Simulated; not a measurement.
Input and output of a self-consistent single point for CdSe (P6_3mc, 8 atoms in the cell) (unnamed code).

Method of the run: PBE (plane waves, PAW; the unnamed code).

```xyz
8
Lattice="4.4068 0.0000 0.0000 -2.2034 3.8164 0.0000 0.0000 0.0000 14.4267" Properties=species:S:1:pos:R:3 pbc="T T T"
Cd     0.0000     0.0000     0.0000
Cd     0.0000     0.0000     7.2133
Cd     2.2034     1.2721    10.8226
Cd     0.0000     2.5443     3.6093
Se     0.0000     0.0000    11.7168
Se     0.0000     0.0000     4.5034
Se     2.2034     1.2721     8.1264
Se     0.0000     2.5443     0.9131
```

Reference input (self-consistent single point, DFT, PBE, plane waves, default PAW files): basis.ecutwfc = 420 eV; kpoints.mp_grid.grid = 4 4 1; hamiltonian.xc = pbe; hamiltonian.pseudopotentials = {kind: paw} (the program's default PAW files); scf.occupations.method = fermi_dirac; scf.occupations.width = 0.1 eV. This run's input differs from it in these lines:

Unnamed-code input:
```diff
@@ -18,3 +18,3 @@
 kpoints:
-  mp_grid: { grid: [4, 4, 1] }
+  mp_grid: { grid: [5, 5, 2] }
 hamiltonian:
```

Output (repeated stretches shortened):

```
SCF iter   1: F=—  HF=-54899.142633 eV  |F-HF|=—  |Δ(HF+E_count)|=         —  Δρ=9.90e-4  dr2=5.08e-3  ethr=1.77e-3  ⟨swp⟩=5.6  Hψ=3034  notcnv=0  defer=14
all-band conjugate gradients solve this SCF's bands
preconditioner: auto → Resta (q_TF=auto, 2.501 Å⁻¹)
SCF iter   2: F=—  HF=-54899.144195 eV  |F-HF|=—  |Δ(HF+E_count)|=   1.56e-3  Δρ=5.37e-4  dr2=1.42e-3  ethr=3.53e-6  ⟨swp⟩=2.0  Hψ=1370  notcnv=0  defer=15
   [... lines left out ...]
SCF iter   4: F=—  HF=-54899.144511 eV  |F-HF|=—  |Δ(HF+E_count)|=   1.68e-4  Δρ=9.54e-5  dr2=2.93e-5  ethr=5.84e-8  ⟨swp⟩=2.4  Hψ=1306  notcnv=0  defer=15
SCF iter   5: F=—  HF=-54899.144566 eV  |F-HF|=—  |Δ(HF+E_count)|=   5.51e-5  Δρ=4.04e-5  dr2=5.16e-6  ethr=2.04e-8  ⟨swp⟩=2.0  Hψ=1160  notcnv=0  defer=15
SCF iter   6: F=—  HF=-54899.144569 eV  |F-HF|=—  |Δ(HF+E_count)|=   3.24e-6  Δρ=1.16e-5  dr2=2.71e-7  ethr=3.58e-9  ⟨swp⟩=2.1  Hψ=1211  notcnv=0  defer=15
SCF iter   7: F=-54899.144570 eV  HF=-54899.144570 eV  |F-HF|=3.68e-8  |Δ(HF+E_count)|=   5.46e-7  Δρ=3.68e-6  dr2=5.31e-8  ethr=6.94e-11  ⟨swp⟩=9.5  Hψ=4149  notcnv=0
SCF 1 converged in 7 iterations: F = -54899.144570 eV  dr2 = 5.31e-8
Free energy (F): -54899.144570 eV
Internal energy: -54899.138104 eV  (E = F + TS)
E sigma→0 (E₀):  -54899.141337 eV
Entropy (-TS):   -0.006466 eV (-0.808 meV/atom)
Fermi energy:    6.778002 eV
--- Forces (eV/Å), atoms counted from 1 ---
  atom   1  Cd     0.00000000    -0.00000000    -0.00024238
  atom   2  Cd    -0.00000000     0.00000000    -0.00024238
  atom   3  Cd     0.00000000    -0.00000000     0.00367059
  atom   4  Cd    -0.00000000     0.00000000     0.00367059
  atom   5  Se    -0.00000000     0.00000000     0.07046070
  atom   6  Se    -0.00000000    -0.00000000     0.07046070
  atom   7  Se     0.00000000    -0.00000000    -0.07389695
  atom   8  Se    -0.00000000     0.00000000    -0.07389695
--- Stress (GPa, compression-positive) ---
       -0.749491       0.000000       0.000000
        0.000000      -0.749491       0.000000
       -0.000000      -0.000000      -0.901994
  P = ⅓ Tr σ = -0.8003 GPa (-8.003 kbar)
  The stress holds the Pulay correction. Without it, at fixed plane waves, as pw.x and ABINIT print it: P = -0.8328 GPa
```

The run converged in 7 iterations. Against the reference run the free energy falls by 11.8 meV/atom, the pressure hardly changes (-0.73 to -0.80 GPa), the largest force goes from 0.082 to 0.074 eV/Å and the gap on the mesh moves little (0.463 to 0.470 eV).

The starting cell was generated: these elements placed on a structure prototype, without a prior relaxation; it need not be a known phase or ordering of this composition. Its lattice was rescaled by a random factor within 2.5 % of one. The unnamed code's pressure includes its estimate of the finite-basis (Pulay) stress.
